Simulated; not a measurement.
## Cubic perovskite RbZnF3

Calculation: RPBE (plane waves, PAW).

Run with plane-wave cutoff 520 eV, 8×8×8 k mesh, Fermi–Dirac smearing 0.01 eV, scalar-relativistic PAW data made under PBE.

Cell: measured lattice: a = 4.1220 Å, b = 4.1220 Å, c = 4.1220 Å, α = 90.00°, β = 90.00°, γ = 90.00°.

```
Property                                      Result
-------------------------------------------  -------
band gap                                     4.03 eV
smallest direct gap on the k points sampled  5.42 eV
```

Note: cell and atoms aren't relaxed at this level (pressure 7.9 GPa).

Spin–orbit coupling is not included.

The result took about 13 core-seconds (a rough figure).
